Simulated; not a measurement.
**Input and output of a self-consistent single point for TiO2 (Pbca, 24 atoms in the cell) (unnamed code)**

Level of theory: PBE, PAW files (plane waves; the unnamed code).

This input was run:

Unnamed-code input:
```yaml
# TiO2
crystal:
  lattice:
    - [5.266520, 0.000000, 0.000000]
    - [0.000000, 9.403828, 0.000000]
    - [0.000000, 0.000000, 5.583588]
  atoms:
    - { symbol: Ti, position_ang: [0.726306, 3.489102, 2.247841] }
    - { symbol: Ti, position_ang: [4.540214, 5.914726, 3.335747] }
    - { symbol: Ti, position_ang: [1.906954, 5.914726, 5.039635] }
    - { symbol: Ti, position_ang: [3.359566, 3.489102, 0.543953] }
    - { symbol: Ti, position_ang: [3.359566, 1.212812, 3.335747] }
    - { symbol: Ti, position_ang: [1.906954, 8.191016, 2.247841] }
    - { symbol: Ti, position_ang: [4.540214, 8.191016, 0.543953] }
    - { symbol: Ti, position_ang: [0.726306, 1.212812, 5.039635] }
    - { symbol: O, position_ang: [2.447405, 2.536306, 2.177543] }
    - { symbol: O, position_ang: [2.819115, 6.867522, 3.406045] }
    - { symbol: O, position_ang: [0.185855, 6.867522, 4.969337] }
    - { symbol: O, position_ang: [5.080665, 2.536306, 0.614251] }
    - { symbol: O, position_ang: [5.080665, 2.165608, 3.406045] }
    - { symbol: O, position_ang: [0.185855, 7.238220, 2.177543] }
    - { symbol: O, position_ang: [2.819115, 7.238220, 0.614251] }
    - { symbol: O, position_ang: [2.447405, 2.165608, 4.969337] }
    - { symbol: O, position_ang: [4.300798, 0.098552, 4.752694] }
    - { symbol: O, position_ang: [0.965722, 9.305276, 0.830894] }
    - { symbol: O, position_ang: [3.598982, 9.305276, 1.960900] }
    - { symbol: O, position_ang: [1.667538, 0.098552, 3.622688] }
    - { symbol: O, position_ang: [1.667538, 4.603362, 0.830894] }
    - { symbol: O, position_ang: [3.598982, 4.800466, 4.752694] }
    - { symbol: O, position_ang: [0.965722, 4.800466, 3.622688] }
    - { symbol: O, position_ang: [4.300798, 4.603362, 1.960900] }
basis:
  ecutwfc: 420.0
kpoints:
  mp_grid: { grid: [3, 2, 3] }
hamiltonian:
  xc: pbe
  pseudopotentials: { paw: { folder: ./paw }, kind: paw }
scf:
  occupations: { method: fixed }
output:
  forces: true
  eigenvalues: true
  stress: true
```

The program printed (abridged):

```
WARN dft: RAYON_NUM_THREADS=1 ignored (pool sized by the plan → 1); use --threads N
Pseudopotentials: kind: paw
Pseudopotential: Ti, paw, valence charge 12
Pseudopotential: O, paw, valence charge 6
Crystal: 24 atoms, lattice volume = 276.530 Å³
Basis set: ecut = 420 eV, 5405 PW (Γ), exchange–correlation on 72×128×80 points (8 copies of the dense FFT grid, shifted against one another)
Bands: 120, of which v1, the nominal top of the filled ones, is band 96 counted from 1 (95 counted from 0)
Symmetry: 8 space group operations
Space group: Pbca (ITA 61), of the structure as read, at distance tolerance 6.5e-5 Å
k-points: 8 of 18
Initial density: superposition of atomic densities (chi_scale 0.1, normalization cell, long waves kept (reshape's long-wave potential 0.01 eV rms))
Initial wavefunctions: pseudopotential atomic-orbital guess
Eigensolver: davidson
Functional: x = pbe(κ = 0.804, μ = 0.2195149727645171), c = pbe(β = 0.06672455060314922)
SCF iter   1: F=—  HF=-29109.571921 eV  |F-HF|=—  |Δ(HF+E_count)|=         —  Δρ=5.35e-2  dr2=8.00e0  ethr=3.10e-3  ⟨swp⟩=3.0  Hψ=2767  notcnv=0  defer=129
all-band conjugate gradients solve this SCF's bands
preconditioner: auto → Resta (q_TF=auto, 2.567 Å⁻¹)
SCF iter   2: F=—  HF=-29109.290533 eV  |F-HF|=—  |Δ(HF+E_count)|=   2.81e-1  Δρ=3.37e-2  dr2=2.69e0  ethr=3.10e-3  ⟨swp⟩=2.0  Hψ=1533  notcnv=0  defer=129
SCF iter   3: F=—  HF=-29109.262877 eV  |F-HF|=—  |Δ(HF+E_count)|=   2.77e-2  Δρ=2.18e-2  dr2=1.50e0  ethr=1.40e-3  ⟨swp⟩=2.0  Hψ=1278  notcnv=0  defer=130
SCF iter   4: F=—  HF=-29109.187416 eV  |F-HF|=—  |Δ(HF+E_count)|=   7.55e-2  Δρ=4.55e-3  dr2=6.74e-2  ethr=7.82e-4  ⟨swp⟩=2.0  Hψ=1398  notcnv=0  defer=129
SCF iter   5: F=—  HF=-29109.222572 eV  |F-HF|=—  |Δ(HF+E_count)|=   3.52e-2  Δρ=2.34e-3  dr2=1.74e-2  ethr=3.51e-5  ⟨swp⟩=2.0  Hψ=1246  notcnv=0  defer=169
SCF iter   6: F=—  HF=-29109.229846 eV  |F-HF|=—  |Δ(HF+E_count)|=   7.27e-3  Δρ=2.09e-3  dr2=1.15e-2  ethr=9.07e-6  ⟨swp⟩=2.0  Hψ=1408  notcnv=0  defer=176
SCF iter   7: F=—  HF=-29109.229055 eV  |F-HF|=—  |Δ(HF+E_count)|=   7.91e-4  Δρ=3.28e-4  dr2=2.27e-4  ethr=6.00e-6  ⟨swp⟩=2.1  Hψ=1284  notcnv=0  defer=176
SCF iter   8: F=—  HF=-29109.229368 eV  |F-HF|=—  |Δ(HF+E_count)|=   3.13e-4  Δρ=5.66e-5  dr2=1.13e-5  ethr=1.18e-7  ⟨swp⟩=2.0  Hψ=1390  notcnv=0  defer=176
SCF iter   9: F=—  HF=-29109.229885 eV  |F-HF|=—  |Δ(HF+E_count)|=   5.17e-4  Δρ=1.47e-5  dr2=7.77e-7  ethr=5.88e-9  ⟨swp⟩=2.0  Hψ=1373  notcnv=0  defer=131
SCF iter  10: F=-29109.229885 eV  HF=-29109.229885 eV  |F-HF|=9.60e-9  |Δ(HF+E_count)|=   2.74e-7  Δρ=3.29e-6  dr2=4.55e-8  ethr=5.21e-11  ⟨swp⟩=9.9  Hψ=4382  notcnv=0
SCF 1 converged in 10 iterations: F = -29109.229885 eV  dr2 = 4.55e-8
SCF converged after 10 iterations
Free energy (F): -29109.229885 eV
Harris-Foulkes:  -29109.229885 eV  (|F-HF|=9.60e-9)
Internal energy: -29109.229885 eV  (E = F + TS)
E sigma→0 (E₀):  -29109.229885 eV
Fermi energy:    7.262192 eV
--- Per-component energies (eV) ---
  E_band       = -1850.661443
  E_kinetic    = 4892.124169
  E_local      = -13889.251580  (includes V_loc(G=0)·N_el)
  E_nonlocal   = 1286.052872
  E_hartree    = 5261.166681
  E_xc         = -2073.055328
  E_vxc        = -2622.578626  (∫ρ·V_xc dr)
  E_paw        = -10912.167215  (= ΣΔE_a)
  E_vpaw       = -2039.350172  (= ΣTr[D̂ρ^β])
  E_aug_tail   = 0.011675  (compensation charges beyond the density's cutoff)
  E_ewald      = -13674.111160
  E_smearing   = -0.000000  (= −TS)
  E_closure    = -0.000000  (closes the sum)
  Σ components = -29109.229885   (vs F -29109.229885, Δ=0.00e0)
--- Forces (eV/Å), atoms counted from 1 ---
  atom   1  Ti     0.02399500     0.17814605     0.18509511
  atom   2  Ti    -0.02399500    -0.17814605    -0.18509511
  atom   3  Ti    -0.02399500    -0.17814605     0.18509511
  atom   4  Ti     0.02399500     0.17814605    -0.18509511
  atom   5  Ti     0.02399500    -0.17814605    -0.18509511
  atom   6  Ti    -0.02399500     0.17814605     0.18509511
  atom   7  Ti    -0.02399500     0.17814605    -0.18509511
  atom   8  Ti     0.02399500    -0.17814605     0.18509511
  atom   9  O     -0.12349666     0.10939107     0.06562013
  atom  10  O      0.12349666    -0.10939107    -0.06562013
  atom  11  O      0.12349666    -0.10939107     0.06562013
  atom  12  O     -0.12349666     0.10939107    -0.06562013
  atom  13  O     -0.12349666    -0.10939107    -0.06562013
  atom  14  O      0.12349666     0.10939107     0.06562013
  atom  15  O      0.12349666     0.10939107    -0.06562013
  atom  16  O     -0.12349666    -0.10939107     0.06562013
  atom  17  O      0.28655382     0.01560490     0.27968363
  atom  18  O     -0.28655382    -0.01560490    -0.27968363
  atom  19  O     -0.28655382    -0.01560490     0.27968363
  atom  20  O      0.28655382     0.01560490    -0.27968363
  atom  21  O      0.28655382    -0.01560490    -0.27968363
  atom  22  O     -0.28655382     0.01560490     0.27968363
  atom  23  O     -0.28655382     0.01560490    -0.27968363
  atom  24  O      0.28655382    -0.01560490     0.27968363
  max |Σ_I F_I| component: 2.78e-17 eV/Å
--- Stress (GPa, compression-positive) ---
      -10.359421       0.000000       0.000000
        0.000000     -10.234040      -0.000000
        0.000000      -0.000000      -9.606700
  P = ⅓ Tr σ = -10.0667 GPa (-100.667 kbar)
  The stress holds the Pulay correction. Without it, at fixed plane waves, as pw.x and ABINIT print it: P = -10.4796 GPa
--- Band table (eV; the first three rows and the last of 8) ---
  k-point 0: bands = ["-49.4508", "-49.4444", "-49.4346", "-49.4282", "-49.4273", "-49.4272", "-49.4134", "-49.4132", "-25.8224", "-25.7940", "-25.7900", "-25.7823", "-25.7647", "-25.7410", "-25.7296", "-25.6990", "-25.6731", "-25.6686", "-25.6670", [...]
  k-point 1: bands = ["-49.4472", "-49.4429", "-49.4388", "-49.4381", "-49.4221", "-49.4195", "-49.4157", "-49.4148", "-25.8165", "-25.7985", "-25.7950", "-25.7933", "-25.7470", "-25.7250", "-25.7187", "-25.7089", "-25.6846", "-25.6771", "-25.6710", [...]
  k-point 2: bands = ["-49.4482", "-49.4482", "-49.4308", "-49.4308", "-49.4273", "-49.4273", "-49.4133", "-49.4133", "-25.8145", "-25.8145", "-25.7756", "-25.7756", "-25.7606", "-25.7606", "-25.7108", "-25.7108", "-25.6694", "-25.6694", "-25.6693", [...]
  k-point 7: bands = ["-49.4410", "-49.4410", "-49.4363", "-49.4363", "-49.4231", "-49.4231", "-49.4192", "-49.4192", "-25.8054", "-25.8054", "-25.7919", "-25.7919", "-25.7514", "-25.7514", "-25.7250", "-25.7250", "-25.6779", "-25.6779", "-25.6637", [...]
```

The run converged in 10 iterations.

The starting cell comes from a database of computed structures (which also holds hypothetical and non-ambient phases and stackings), without a prior relaxation at this level. Its lattice was rescaled by a random factor within 2.5 % of one. With a pressure of about -10 GPa the cell is away from its equilibrium volume at this level. The unnamed code's pressure includes its estimate of the finite-basis (Pulay) stress.
